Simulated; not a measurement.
## LuN: element substitutions

The parent structure is LuN in the CsCl type structure (space group Pm-3m, No. 221; a = 2.8937 Å).

Each row replaces one element on all its sites; cell and atoms are relaxed.

Calculations: plane-wave PAW DFT at the PBEsol level (unnamed code 420 eV), no spin-orbit coupling.

Candidates:
(a) N → P
(b) Lu → Hf
(c) N → C

Base values:

| Quantity | Value |
|---|---|
| Lattice parameter a | 2.894 Å |

Task: Order them by lattice parameter a, highest first.

Result: (a) N → P (3.351 Å), (c) N → C (2.977 Å), (b) Lu → Hf (2.791 Å)

A substituted structure can be a hypothetical phase: it was relaxed in the symmetry of its start and not tested for stability. Run without spin polarisation: HfN (odd electron count) and LuC (odd electron count). The base is a generated model structure; LuN need not exist in this form.
